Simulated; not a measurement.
The reference is Ti$_{2}$AlC (space group P6_3/mmc, No. 194; a = 3.037 Å, c = 13.638 Å; a cell from a computed database, its experimental status unchecked).

Structures relaxed with PBEsol (PAW; 420 eV plane waves; no SOC).

Base:

Simulated powder pattern, Cu Kα, λ = 1.54184 Å (kinematic, ideal powder, no thermal factors, no anomalous dispersion; the 8 strongest lines at most, above 2 %, up to 2θ = 90°):

```json
[
 {"2θ (°)": "12.98", "I/Imax (%)": "28", "hkl": "(002)"},
 {"2θ (°)": "34.08", "I/Imax (%)": "18", "hkl": "(100)"},
 {"2θ (°)": "39.58", "I/Imax (%)": "100", "hkl": "(103)"},
 {"2θ (°)": "39.65", "I/Imax (%)": "19", "hkl": "(006)"},
 {"2θ (°)": "53.26", "I/Imax (%)": "17", "hkl": "(106)"},
 {"2θ (°)": "61.01", "I/Imax (%)": "19", "hkl": "(110)"},
 {"2θ (°)": "71.91", "I/Imax (%)": "15", "hkl": "(109)"},
 {"2θ (°)": "75.25", "I/Imax (%)": "15", "hkl": "(116)"}
]
```

One thing is altered: every C is replaced by N; the structure is relaxed again.

Question: Predict the new powder pattern.

Answer: 
Simulated powder pattern, Cu Kα, λ = 1.54184 Å (kinematic, ideal powder, no thermal factors, no anomalous dispersion; the 8 strongest lines at most, above 2 %, up to 2θ = 90°):

| 2θ (°) | I/Imax (%) | hkl |
|---|---|---|
| 13.08 | 31 | (002) |
| 34.95 | 15 | (100) |
| 39.97 | 18 | (006) |
| 40.43 | 100 | (103) |
| 54.13 | 19 | (106) |
| 62.69 | 19 | (110) |
| 72.90 | 15 | (109) |
| 76.98 | 14 | (116) |

The indices refer to each structure's own conventional cell; one index is shown for lines that coincide.

No phonon test of stability was made. For Ti2AlN in this form, whether it has been made was not checked. All final runs are without spin polarisation.
